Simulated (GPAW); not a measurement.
Band structure of Na₂S (P1, 3 atoms in the cell).

```yaml
crystal:
  lattice:
    - [0.00000, 3.24916, 3.24916]
    - [3.24916, 0.00000, 3.24916]
    - [3.24916, 3.24916, 0.00000]
  atoms:
    - { symbol: Na, position: [0.25300, 0.27061, 0.22833] }
    - { symbol: Na, position: [0.72679, 0.75743, 0.76639] }
    - { symbol: S, position: [0.02021, 0.97196, 0.00528] }
```

Level of theory: LDA (Perdew-Wang 92), GPAW PAW datasets LDA (gpaw-data 1.0.1) (plane waves; GPAW).

Settings: mode = pw; ecut = 850 eV; xc = LDA; kpts = 6 6 6; mesh shift (steps) = 0 0 0; occupations.name = fermi-dirac; occupations.width = 0 eV; nbands = -8; convergence.bands = -6; symmetry.symmorphic = false; symmetry.tolerance = 0.0005; maxiter = 120; bandpath_npoints = 40.

The starting cell comes from a database of computed structures (which also holds hypothetical and non-ambient phases and stackings), without a prior relaxation at this level. Its atoms were displaced at random from the sites of space group no. 225.

### Question
Predict the gap along the standard path and the places of the band edges.

### Answer
The gap along the path is 2.24 eV, direct at Γ to within 0.01 eV.

Levels in eV from the top of the valence band on the SCF mesh, bands 7 to 14:
| point | 7 | 8 | 9 | 10 | 11 | 12 | 13 | 14 |
|---|---|---|---|---|---|---|---|---|
| Γ | -10.21 | -0.11 | -0.07 | 0.00 | 2.24 | 7.51 | 7.53 | 7.56 |
| X | -9.85 | -1.62 | -0.55 | -0.53 | 3.60 | 5.76 | 8.27 | 9.59 |
| W | -9.85 | -1.16 | -1.11 | -0.67 | 4.59 | 6.96 | 7.01 | 7.14 |
| K | -9.86 | -1.37 | -1.01 | -0.46 | 4.31 | 6.23 | 7.64 | 8.44 |
| L | -9.94 | -1.80 | -0.23 | -0.16 | 4.54 | 6.28 | 6.90 | 6.99 |
| U | -9.86 | -1.36 | -1.05 | -0.41 | 4.31 | 6.20 | 7.67 | 8.43 |
